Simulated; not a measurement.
Given:

```xyz
4
Lattice="3.8542 0.0000 0.0000 -1.9271 3.3378 0.0000 0.0000 0.0000 6.3692" Properties=species:S:1:pos:R:3 pbc="T T T"
Si     0.0000     2.2252     0.4007
Si     1.9271     1.1126     5.9685
Si     1.9271     1.1126     3.5853
Si     0.0000     2.2252     2.7839
```

Method: PBEsol with spin-orbit coupling, rigid bands (plane waves, PAW). Condition of this run: hydrostatic pressure -2 GPa (the target of the relaxation). Geometry: cell and atoms relaxed with PBEsol, then loaded as said.

Predict the hole conductivity mass (n e² τ/σ) at 300 K, by direction if it differs.

0.40 (x), 0.40 (y), 0.60 (z) mₑ.

Predict the electron conductivity mass (n e² τ/σ) at 300 K, by direction if it differs.

0.20 (x), 0.20 (y), 1.16 (z) mₑ.

And the band gap?

0.33 eV at this level; semilocal functionals usually fall short of the measured gap.

Rigid bands, one relaxation time for all states, no polarons.

Si under load (space group P6_3/mmc) is not the form stable at room temperature and pressure; it is a metastable, high-pressure, high- or low-temperature or hypothetical form.
